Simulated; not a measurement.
A geometry from early in the relaxation of a thin layer of composition Cr2C (3 atoms a cell, 2.3 Å from the lowest to the highest atom), a constructed model, named by its composition alone, at the in-plane lattice given.

```xyz
3
Lattice="2.8400 0.0000 0.0000 1.4200 2.4595 0.0000 0.0000 0.0000 19.5000" Properties=species:S:1:pos:R:3 pbc="T T T"
C      0.0000     0.0000     9.1452
Cr     1.4200     0.8198    10.2904
Cr     2.8400     1.6397     8.0000
```

Set-up: 3 atoms; mesh 12x12x1; 0.1 eV smearing; dipole correction on; one frame; symmetry of the start imposed; spin-polarised (start moments in μB, atoms counted from 1: Cr2 3, Cr3 -3; this order was not kept, and the relaxation ended with small parallel moments of about 0.2 μB on each Cr), no spin-orbit, no U.

Which of the free atoms feel forces over three tenths of the largest in PBE with D3(BJ) dispersion, and what are they?



```json
[
 {"atom": "Cr2", "Fx (eV/Å)": "0.00", "Fy": "0.00", "Fz": "-1.90"},
 {"atom": "Cr3", "Fx (eV/Å)": "0.00", "Fy": "0.00", "Fz": "1.90"}
]
```
